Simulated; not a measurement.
## Input and output of a self-consistent single point for SnO (Pmn2_1, 4 atoms in the cell) (unnamed code)

Method: PBEsol, PAW files made with PBE (plane waves; the unnamed code).

This input was run:

Unnamed-code input:
```yaml
crystal:
  lattice:
    - [3.42579000, 0.00000000, 0.00000000]
    - [0.00000000, 5.79382400, 0.00000000]
    - [0.00000000, 0.00000000, 4.31105400]
  atoms:
    - { symbol: Sn, position: [0.00000000, 0.23191000, 0.51314000] }
    - { symbol: Sn, position: [0.50000000, 0.76809000, 0.01314000] }
    - { symbol: O, position: [0.00000000, 0.89125000, 0.73686000] }
    - { symbol: O, position: [0.50000000, 0.10875000, 0.23686000] }
basis:
  ecutwfc: 420.0
kpoints:
  mp_grid: { grid: [8, 5, 6] }
hamiltonian:
  xc: pbesol
  pseudopotentials: { paw: { folder: ./paw }, kind: paw }
scf:
  occupations: { method: fermi_dirac, width: 0.05 }
output:
  forces: true
  eigenvalues: true
  stress: true
```

The program printed (abridged):

```
Pseudopotentials: kind: paw
Pseudopotential: Sn, paw, valence charge 14
Pseudopotential: O, paw, valence charge 6
Crystal: 4 atoms, lattice volume = 85.568 Å³
Basis set: ecut = 420 eV, 1683 PW (Γ), exchange–correlation on 48×80×60 points (8 copies of the dense FFT grid, shifted against one another)
Bands: 24, of which v1, the nominal top of the filled ones, is band 20 counted from 1 (19 counted from 0)
Symmetry: 4 space group operations
Space group: Pmn21 (ITA 31), of the structure as read, at distance tolerance 4.4e-5 Å
k-points: 60 of 240 (time reversal used)
PAW frozen core: Sn, regenerated for the run's functional, and the local potential with it
PAW frozen core: O, regenerated for the run's functional, and the local potential with it
Initial density: superposition of atomic densities (chi_scale 0.1, normalization cell, long waves kept (reshape's long-wave potential 0.33 eV rms))
Initial wavefunctions: pseudopotential atomic-orbital guess
Eigensolver: davidson
Functional: x = pbesol(κ = 0.804, μ = 0.12345679012345678), c = pbesol(β = 0.046)
SCF iter   1: F=—  HF=-13021.616830 eV  |F-HF|=—  |Δ(HF+E_count)|=         —  Δρ=5.26e-2  dr2=2.72e0  ethr=3.10e-3  ⟨swp⟩=6.0  Hψ=6963  notcnv=0
all-band conjugate gradients solve this SCF's bands
preconditioner: auto → Resta (q_TF=auto, 2.404 Å⁻¹)
SCF iter   2: F=—  HF=-13021.055247 eV  |F-HF|=—  |Δ(HF+E_count)|=   5.62e-1  Δρ=1.91e-2  dr2=3.74e-1  ethr=3.10e-3  ⟨swp⟩=4.0  Hψ=3715  notcnv=0
SCF iter   3: F=—  HF=-13020.990157 eV  |F-HF|=—  |Δ(HF+E_count)|=   6.51e-2  Δρ=5.66e-3  dr2=2.63e-2  ethr=9.35e-4  ⟨swp⟩=3.3  Hψ=2712  notcnv=0
SCF iter   4: F=—  HF=-13020.991072 eV  |F-HF|=—  |Δ(HF+E_count)|=   9.15e-4  Δρ=1.14e-3  dr2=1.36e-3  ethr=6.59e-5  ⟨swp⟩=3.0  Hψ=2989  notcnv=0
SCF iter   5: F=—  HF=-13020.991277 eV  |F-HF|=—  |Δ(HF+E_count)|=   2.05e-4  Δρ=3.20e-4  dr2=7.22e-5  ethr=3.39e-6  ⟨swp⟩=2.0  Hψ=1894  notcnv=0
SCF iter   6: F=—  HF=-13020.991340 eV  |F-HF|=—  |Δ(HF+E_count)|=   6.35e-5  Δρ=6.30e-5  dr2=3.08e-6  ethr=1.80e-7  ⟨swp⟩=2.0  Hψ=1920  notcnv=0
SCF iter   7: F=—  HF=-13020.991343 eV  |F-HF|=—  |Δ(HF+E_count)|=   2.97e-6  Δρ=1.84e-5  dr2=3.27e-7  ethr=7.71e-9  ⟨swp⟩=2.1  Hψ=2604  notcnv=0
SCF iter   8: F=-13020.991343 eV  HF=-13020.991343 eV  |F-HF|=2.40e-9  |Δ(HF+E_count)|=   7.73e-8  Δρ=2.85e-6  dr2=8.05e-9  ethr=2.50e-10  ⟨swp⟩=7.0  Hψ=7046  notcnv=0
SCF 1 converged in 8 iterations: F = -13020.991343 eV  dr2 = 8.05e-9
SCF converged after 8 iterations
Free energy (F): -13020.991343 eV
Harris-Foulkes:  -13020.991343 eV  (|F-HF|=2.40e-9)
Internal energy: -13020.991343 eV  (E = F + TS)
E sigma→0 (E₀):  -13020.991343 eV
Entropy (-TS):   -0.000000 eV (-0.000 meV/atom)
Fermi energy:    7.075039 eV
--- Per-component energies (eV) ---
  E_band       = -283.723734
  E_kinetic    = 664.523692
  E_local      = -3429.221185  (includes V_loc(G=0)·N_el)
  E_nonlocal   = 398.874595
  E_hartree    = 1575.250268
  E_xc         = -388.197847
  E_vxc        = -338.562103  (∫ρ·V_xc dr)
  E_paw        = -8903.254943  (= ΣΔE_a)
  E_vpaw       = -729.843062  (= ΣTr[D̂ρ^β])
  E_aug_tail   = 0.002004  (compensation charges beyond the density's cutoff)
  E_ewald      = -2939.608183
  E_core_change = 0.640255  (= ΣΔE_core)
  E_smearing   = -0.000000  (= −TS)
  E_closure    = -0.000000  (closes the sum)
  Σ components = -13020.991343   (vs F -13020.991343, Δ=0.00e0)
--- Forces (eV/Å), atoms counted from 1 ---
  atom   1  Sn    -0.00000000    -1.14508650    -0.35828331
  atom   2  Sn     0.00000000     1.14508650    -0.35828331
  atom   3  O     -0.00000000     0.15905290     0.35823521
  atom   4  O     -0.00000000    -0.15905290     0.35823521
  max |Σ_I F_I| component: 9.62e-5 eV/Å
--- Stress (GPa, compression-positive) ---
       -8.025699       0.000000       0.000000
        0.000000      -6.817182       0.000000
        0.000000       0.000000      -5.725003
  P = ⅓ Tr σ = -6.8560 GPa (-68.560 kbar)
  The stress holds the Pulay correction. Without it, at fixed plane waves, as pw.x and ABINIT print it: P = -7.0354 GPa
--- Band table (eV; the first three rows and the last of 60) ---
  k-point 0: bands = ["-14.6060", "-14.3791", "-14.3114", "-14.2943", "-14.2718", "-14.2366", "-14.2219", "-14.2116", "-14.1851", "-14.1744", "-11.7695", "-10.3231", "-0.8200", "0.7222", "2.4477", "2.9190", "3.2772", "4.0305", "4.6145", "6.3317", [...]
  k-point 1: bands = ["-14.5931", "-14.3930", "-14.3072", "-14.2938", "-14.2747", "-14.2477", "-14.2192", "-14.2084", "-14.1882", "-14.1765", "-11.6679", "-10.4168", "-0.7731", "0.6196", "2.4099", "2.9995", "3.3965", "3.9658", "4.7886", "5.9110", [...]
  k-point 2: bands = ["-14.5555", "-14.4368", "-14.2969", "-14.2919", "-14.2811", "-14.2680", "-14.2119", "-14.2006", "-14.1945", "-14.1825", "-11.3956", "-10.6749", "-0.5943", "0.2439", "2.6572", "3.2170", "3.5865", "3.7792", "4.9607", "5.1143", [...]
  k-point 59: bands = ["-14.5808", "-14.5808", "-14.2945", "-14.2945", "-14.2409", "-14.2409", "-14.2273", "-14.2273", "-14.1625", "-14.1625", "-10.5445", "-10.5445", "-0.4811", "-0.4811", "2.5502", "2.5502", "3.2422", "3.2422", "5.8673", "5.8673", [...]
```

The run converged in 8 iterations.

The starting cell comes from a database of computed structures (which also holds hypothetical and non-ambient phases and stackings), without a prior relaxation at this level. Its lattice was rescaled by a random factor within 2.5 % of one. With a pressure of about -7 GPa the cell is away from its equilibrium volume at this level. Forces in this geometry exceed 1 eV/Å. The unnamed code's pressure includes its estimate of the finite-basis (Pulay) stress.
